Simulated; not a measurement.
# Zinc-blende LiBr (model structure)

These are PBE (plane waves, PAW) values and carry that method's errors.

Settings: plane-wave cutoff 500 eV, 10×10×10 k mesh, gaussian smearing 0.02 eV, scalar-relativistic PAW data made under PBE.

Cell (relaxed at this level):

LiBr is modelled in the cubic space group F-43m (No. 216), the zinc blende structure, Pearson symbol cF8. Lattice parameters: a = b = c = 5.896 Å, α = β = γ = 90.00°. Li on 4a is coordinated by 4 Br at 2.553 Å (tetrahedral). Br on 4d is surrounded by 4 Li at 2.553 Å (tetrahedral). (Neighbours: up to the widest gap in distance over summed covalent radii, below 1.35, at either atom; cation-cation and far metal-metal contacts left out.)
(The calculation used a cell of 2 atoms; values per cell refer to that cell.)

* **band gap**: 4.93 eV (on the SCF k mesh)

Note: the cell keeps the symmetry of its start, so it can be a saddle point.

Spin–orbit coupling is not included.

It cost around 11 core-seconds (rough) of CPU time.

A model structure was made by putting elements into a prototype or built by hand; it is no filed structure, need not be a known phase, and can be a saddle point held by its symmetry.

The program is a code for electronic structure.
